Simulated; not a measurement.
A periodic model of molten Si24O48La: The frame is taken from the liquid, at a set temperature of 3500 K (mean kinetic temperature of the stretch 3305 K), run with the CHGNet potential and a short-range wall. O atoms were pushed apart under 1.9 Å during the dynamics, to hinder bonds among them. The volume is set by the preparation, not predicted. It is a model cell: composition and starting density were chosen by hand, and all elements were melted together. Formal charges leave 3 electrons over. Levels lie close to the Fermi energy in this frame, and no moments were tried. The stretch lasted under a few ps.

```xyz
73
Lattice="10.3525 0.0000 0.0000 0.0000 10.3525 0.0000 0.0000 0.0000 10.3525" Properties=species:S:1:pos:R:3 pbc="T T T"
Si     5.1539     5.1323     5.5201
Si     5.1974     8.0778     9.7131
Si     6.3819     2.4308     6.1707
Si     1.1950     4.6338     8.7328
Si     9.7897     5.2321     3.7639
Si     1.7906     7.8794     2.5875
Si     4.1138    10.2839     5.7719
Si     7.8463     8.9614     9.9292
Si     2.0301     8.7536     7.4145
Si    10.1530    10.3209     2.6654
Si     4.8095     1.0457     0.1422
Si     7.6093     1.4221     0.6618
Si     7.0533     6.3328     3.3069
Si     9.7954    10.0941     7.5954
Si     2.4594     6.8226     9.9163
Si     5.7221     7.5390     6.8196
Si     8.3014     2.5362     3.2904
Si     8.5923     7.4203     7.2429
Si     4.2976    10.0755     2.7374
Si     2.1139     2.1164     9.9785
Si     7.2470     9.4311     2.6276
Si    10.0572     4.6972     6.7416
Si     8.7280     2.2047     8.2340
Si     2.5038     6.3875     5.2955
O      9.1562     8.3367     0.8308
O      5.8803     5.8499     4.3475
O      4.6762     9.8526     9.9663
O      6.4504     7.7877     0.3010
O      2.7830    10.1329     6.6332
O      9.5271     1.4080     7.1930
O      8.7559     9.4168     3.1067
O      9.4696     3.7803     7.7280
O      2.7896     5.3805     9.2984
O      4.0260     0.9330     1.6179
O      3.4026     5.0379     5.3296
O      5.6770     0.4690     6.3204
O      4.6038     8.4367     6.0773
O      6.4882     7.8804     3.3010
O      8.6169     2.1673     9.8154
O      5.7620     8.1371     8.3830
O      1.0347    10.0122     7.9555
O      5.4646     3.6732     5.8818
O      3.3623     8.9333     2.2994
O      9.1322     4.1448     3.0635
O      8.3967     7.6820     8.7273
O     10.0088     4.4457     5.2570
O      0.8345     9.1008     3.2358
O      0.1867     5.8180     9.2961
O      7.2530     2.1425     7.5156
O      4.0096     7.0823     9.9463
O      7.8456     2.5102     1.8480
O      2.2149     7.5666     6.5392
O      1.1626     4.9211     7.0444
O      5.9718    10.1209     2.7775
O      0.9868     3.1329     9.2750
O      1.7326     7.0154     1.2322
O      6.2855     1.7929    10.0478
O      8.7752    10.1395     8.7826
O      1.9930     7.8227     8.6664
O      2.5018     7.1184     3.8090
O      7.3876     7.5889     6.1884
O      4.8584     6.0139     6.9168
O      8.5357     6.0751     4.1105
O      9.3760     1.4395     3.1422
O      0.4630     6.2313     3.1974
O      3.7228     2.0334     9.6991
O      0.4494     0.3872     1.3213
O      7.4547    10.1802     0.8124
O      3.8461     0.1341     4.3103
O      7.4472     2.6688     4.8504
O      9.1120     8.9489     6.7651
O      9.4830     6.2431     6.7440
La     9.2682     6.1813     0.4337
```

Level of theory: PBE, scalar-relativistic without spin-orbit coupling (plane waves to 420 eV, PAW). Sampling: the zone centre alone; Fermi-Dirac width 0.1 eV; no spin polarisation, though the count of electrons is odd. One k-point is coarse where levels lie close to the Fermi energy, as here: forces can move by some tenths of an eV/Å on a denser mesh.

Task: What static pressure (without the ions' kinetic part) does the frame have on this sampling and cutoff?

Result: 5.05 GPa

Task: Give the DFT forces beside those of the CHGNet potential, and the mean absolute difference of the components.

Result: 
| atom | Fx | Fy | Fz | Fx CHGNet | Fy CHGNet | Fz CHGNet |
|---|---|---|---|---|---|---|
| Si1 | -4.50 | 2.54 | 1.51 | -4.65 | 2.64 | 1.67 |
| Si2 | -4.21 | 3.62 | 7.79 | -4.29 | 3.57 | 7.52 |
| Si3 | 2.85 | -5.20 | -0.74 | 2.84 | -4.88 | -0.63 |
| Si4 | 3.17 | 3.17 | -0.33 | 3.03 | 3.21 | -0.63 |
| Si5 | 3.52 | 3.29 | 6.00 | 3.85 | 3.36 | 6.17 |
| Si6 | 0.22 | 2.79 | 1.44 | 0.96 | 2.74 | 1.94 |
| Si7 | 4.97 | -3.94 | 5.31 | 5.30 | -4.00 | 5.60 |
| Si8 | 5.57 | -2.86 | 0.77 | 4.73 | -2.59 | 0.50 |
| Si9 | -0.35 | 7.99 | 2.04 | -0.05 | 8.53 | 1.92 |
| Si10 | -0.12 | -0.86 | -0.45 | -0.68 | -1.06 | 0.26 |
| Si11 | -1.37 | -0.55 | -1.12 | -0.65 | -0.93 | -1.12 |
| Si12 | 0.73 | 4.83 | -4.61 | 0.49 | 4.60 | -4.47 |
| Si13 | 2.08 | 0.68 | 0.48 | 1.65 | 0.70 | 1.76 |
| Si14 | 0.93 | 2.30 | -0.48 | 0.75 | 2.54 | -0.61 |
| Si15 | -1.43 | 1.76 | 0.76 | -1.34 | 1.43 | 0.57 |
| Si16 | 0.15 | 0.66 | -0.88 | 0.12 | 0.51 | -0.51 |
| Si17 | 2.58 | 4.43 | 6.78 | 1.62 | 4.87 | 6.78 |
| Si18 | 1.06 | 2.69 | -4.74 | 1.24 | 2.71 | -4.90 |
| Si19 | -0.95 | 2.15 | 0.50 | -0.69 | 1.78 | 0.63 |
| Si20 | -0.63 | -1.92 | 1.86 | -0.53 | -0.79 | 0.69 |
| Si21 | 5.12 | -8.13 | 0.17 | 5.33 | -6.66 | 0.08 |
| Si22 | -3.32 | 4.76 | -4.20 | -2.99 | 5.00 | -3.96 |
| Si23 | -1.29 | 2.96 | -0.42 | -1.59 | 3.12 | -0.41 |
| Si24 | 0.30 | 2.84 | -0.51 | -0.49 | 3.02 | -0.10 |
| O25 | -2.68 | -0.24 | -2.91 | -2.66 | -0.39 | -2.90 |
| O26 | -0.48 | -1.06 | 0.08 | -0.05 | -1.02 | -0.33 |
| O27 | 1.24 | -2.04 | -0.43 | 1.14 | -2.08 | -0.51 |
| O28 | 3.01 | 1.85 | 0.29 | 3.23 | 1.56 | 0.60 |
| O29 | 0.56 | -0.76 | 0.58 | 0.59 | -0.93 | 0.64 |
| O30 | 3.47 | -4.11 | -2.04 | 3.75 | -4.28 | -2.08 |
| O31 | -0.83 | 0.95 | 0.33 | -0.76 | 0.86 | 0.24 |
| O32 | -4.58 | -5.03 | 5.57 | -4.54 | -5.21 | 5.56 |
| O33 | -4.51 | -4.04 | -0.96 | -4.83 | -4.52 | -1.05 |
| O34 | 1.64 | 0.73 | 0.60 | 1.65 | 1.20 | 0.59 |
| O35 | -0.21 | 0.94 | -0.96 | 0.09 | 0.78 | -1.26 |
| O36 | -1.98 | 3.73 | -1.35 | -2.12 | 3.71 | -1.43 |
| O37 | 0.57 | 1.53 | -1.02 | 0.63 | 1.73 | -1.26 |
| O38 | 2.28 | 2.25 | -1.89 | 2.41 | 1.77 | -2.11 |
| O39 | 0.38 | -0.22 | 1.84 | 0.64 | -0.47 | 1.95 |
| O40 | 3.21 | -0.28 | -9.51 | 3.31 | -0.42 | -9.66 |
| O41 | -2.07 | -1.52 | -0.25 | -2.12 | -1.98 | -0.25 |
| O42 | -0.40 | -2.38 | 1.27 | -0.21 | -2.66 | 1.32 |
| O43 | -1.96 | -3.02 | -0.60 | -2.10 | -3.06 | -0.64 |
| O44 | -4.26 | -10.08 | -5.74 | -4.24 | -10.09 | -5.80 |
| O45 | -1.69 | -0.52 | 5.70 | -1.60 | -0.73 | 5.99 |
| O46 | 0.67 | -1.35 | -5.09 | 0.42 | -1.57 | -5.20 |
| O47 | 0.42 | -0.72 | -0.12 | 0.30 | -0.61 | -0.11 |
| O48 | 2.71 | -1.51 | -1.67 | 2.38 | -1.57 | -1.26 |
| O49 | -1.68 | 1.81 | -0.47 | -1.76 | 1.93 | -0.56 |
| O50 | 2.24 | 1.45 | 1.71 | 2.58 | 2.03 | 1.96 |
| O51 | -4.59 | -0.89 | -4.97 | -4.69 | -0.66 | -5.20 |
| O52 | 0.28 | -7.35 | -8.46 | 0.18 | -7.50 | -8.74 |
| O53 | 7.15 | -0.09 | 3.46 | 7.22 | -0.20 | 3.87 |
| O54 | -6.31 | 4.66 | 1.06 | -6.59 | 4.21 | 0.95 |
| O55 | 1.15 | 0.34 | -0.27 | 1.28 | -0.42 | 0.37 |
| O56 | 0.72 | -0.44 | -4.62 | 0.76 | -0.25 | -4.84 |
| O57 | -2.00 | -1.36 | 2.88 | -2.72 | -1.31 | 3.10 |
| O58 | -4.28 | -1.03 | 5.94 | -3.90 | -0.97 | 6.17 |
| O59 | 0.01 | -0.83 | 5.26 | -0.26 | -0.66 | 5.67 |
| O60 | 2.07 | -1.58 | 4.10 | 1.68 | -1.42 | 3.68 |
| O61 | -5.99 | -1.49 | 1.24 | -6.59 | -1.74 | 1.28 |
| O62 | 3.66 | 1.65 | -0.44 | 4.08 | 1.83 | -0.42 |
| O63 | -5.81 | 3.99 | 0.31 | -6.15 | 4.11 | -0.25 |
| O64 | 2.74 | -2.67 | 2.23 | 3.23 | -3.40 | 2.63 |
| O65 | 1.07 | 0.39 | -1.53 | 0.73 | 0.22 | -1.61 |
| O66 | 0.32 | 0.59 | -0.90 | -0.27 | 0.38 | -0.50 |
| O67 | -0.16 | 0.54 | -1.11 | 0.63 | 0.95 | -2.03 |
| O68 | 0.20 | -1.24 | 0.89 | 0.35 | -1.19 | 1.33 |
| O69 | -0.34 | 1.18 | -5.52 | -0.31 | 1.27 | -5.90 |
| O70 | 0.40 | -1.05 | -2.24 | 0.76 | -1.34 | -2.65 |
| O71 | 2.11 | -0.93 | -2.06 | 2.53 | -0.92 | -2.29 |
| O72 | -0.01 | -0.34 | 0.99 | -0.21 | -0.12 | 1.15 |
| La73 | -2.52 | 1.61 | 3.89 | -1.82 | 1.71 | 3.03 |
(forces in eV/Å)
Mean absolute difference 0.259 eV/Å against an r.m.s. DFT component of 3.04 eV/Å.
